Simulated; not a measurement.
The parent structure is FeNi₃ in the Cu3Au type structure (space group Pm-3m, No. 221; a = 3.545 Å; ferromagnetic; relaxed with 0.1 eV smearing). Axes: x, y, z lie along the cube axes.

Method: plane-wave PAW DFT at the PBE level (unnamed code 420 eV), no spin-orbit coupling.

Perturbation: uniaxial strain ε_yy = −1.01 %, all other strain components held at zero; the atoms relax in the strained cell.

Question: Predict the stress tensor and what it implies for the stiffness.

Answer: Stress of the strained cell less that of the base (GPa, compression positive):
```
    1.6     0.0     0.0
    0.0     2.9     0.0
    0.0     0.0     1.6
```

Then −Δσ_ii/ε with ε = -0.0101 gives relaxed-ion elastic constants: C22 ≈ 283 GPa, C12 ≈ 160 GPa and C23 ≈ 160 GPa.

The magnetic state is the one reached from the starting moments; the real material's order can differ, and small cells can't hold many antiferromagnetic ones. No phonon test of stability was made.
